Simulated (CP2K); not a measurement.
**What each level gives and costs: a (001) slab of KCl (cut from a parent of space group no. 225; 4 atoms in the cell)**

```
KCl
1.0
    4.52947     0.00000     0.00000
   -4.52947     4.52947     0.00000
    0.00000     0.00000    15.14190
Cl K
2 2
Cartesian
 -2.26474   2.26474   9.14191
  0.00000   0.00000   5.99999
  0.00000   0.00000   9.14191
 -2.26474   2.26474   5.99999
```

Program: CP2K, GTH-PBE potentials (GTH_POTENTIALS); each row names its functional.

Base settings: CUTOFF = 500 Ry; REL_CUTOFF = 60 Ry; SMEAR/METHOD = FERMI_DIRAC; ELECTRONIC_TEMPERATURE = 1578.21 K; KPOINTS/SCHEME = MONKHORST-PACK 7 7 1; XC_FUNCTIONAL = PBE; Cl/BASIS_SET = DZVP-MOLOPT-SR-GTH; Cl/POTENTIAL = GTH-PBE-q7; K/BASIS_SET = DZVP-MOLOPT-SR-GTH; K/POTENTIAL = GTH-PBE-q9.

Differences are taken from r2SCAN, a reference of convenience: it is no measurement, and no ranking of the functionals follows.

Core times come from one kind of shared machine and are given to one figure; runs under 30 s give none.

The starting cell comes from a database of computed structures (which also holds hypothetical and non-ambient phases and stackings), without a prior relaxation at this level. The slab is cut from that crystal, and its faces are unrelaxed. Its lattice was rescaled in the plane by a random factor within 2.5 % of one. Spin polarisation is off, though cut faces can carry moments; a gap of a slab can lie between surface states. Values carry the incompleteness of an atom-centred basis.

| level | gap on the mesh less reference (eV) | largest difference in the force on any atom (eV/Å) | core time / reference (rough) |
|---|---|---|---|
| rev-vdW-DF2 | -1.041 | 0.009 | – |
| PBE | -0.802 | 0.065 | – |
| r2SCAN | 0.000 | 0.000 | 1 |

rev-vdW-DF2 and PBE ran in under 30 s, against roughly 100 s for r2SCAN.
